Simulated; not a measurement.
**A computed series for CsSnBr3: alloy series**

Start from CsSnBr₃ in the cubic perovskite structure (space group Pm-3m, No. 221; a = 5.896 Å).

The other end (x = 1) is BaSnBr$_{3}$ in the cubic perovskite structure (space group Pm-3m, No. 221; a hypothetical phase, not in the database extracts checked): 40.31 Å³/atom, gap zero; this end may not be an ambient phase.

Ba replaces a fraction x of Cs; each row is one arrangement (x, atoms in the cell, starting space group or random), fully relaxed.

Method: PBE, scalar-relativistic without spin-orbit coupling.

Notes on the quantities. mixing energy: to 0.01 eV only: unlike meshes or grids; against an end that may be hypothetical.

| case | mixing energy | volume per atom |
|---|---|---|
| base | – | 41.00 Å³ |
| x(Ba) = 0.5, 10 atoms, P4/mmm (arrangement B) | -0.03 eV/atom | 41.06 Å³ |
| x(Ba) = 0.5, 10 atoms, Fm-3m | -0.01 eV/atom | 40.70 Å³ |
| x(Ba) = 0.5, 10 atoms, P4/mmm (arrangement A) | -0.07 eV/atom | 41.28 Å³ |

Each cell is one ordered arrangement of few atoms, which overstates ordering effects compared with a random alloy. Whether these cells are dynamically stable was not tested. The final runs are not spin-polarised. An odd electron count without spin: CsBaSn2Br6 and BaSnBr3. Many cubic perovskites are stable only at high temperature; tilts and polar distortions were not tested.
